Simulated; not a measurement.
GaP in the zinc blende type, held in plane at the (110) lattices named and relaxed along the normal at PBE; tensile side. Left out are strains over 5 %, unequal in-plane strains and gaps under 0.1 eV.

Levels used, each named beside its values: PBE (plane waves to 420 eV, PAW); HSE06 (plane waves to 420 eV, PAW). Geometries and values that name no level are of the first. Scalar-relativistic, without spin–orbit coupling, which moves the edges of GaP only slightly. HSE06 ran on meshes of its own (5×4×5); its edges and gaps are taken over the mesh and over extra points off it, mostly where PBE has its edges.

```tsv
in-plane lattice of	in-plane strain (%)	HSE06 gap (eV)
AlP	0.04000	2.33
Si +1 %	0.3700	2.31
Si +2 %	1.360	withheld
Si +3 %	2.350	2.02
BeTe	2.870	1.89
AlAs	4.050	1.63
```

Task: Fit y = a + b x to the rows shown by least squares, with x the second column and y the third, and predict the withheld row.

Result: The fit gives a = 2.369 and b = -0.172, with a root-mean-square miss of 0.035 on the rows shown. At x = 1.360 it predicts 2.14; the run gives 2.24, a miss of -0.10.
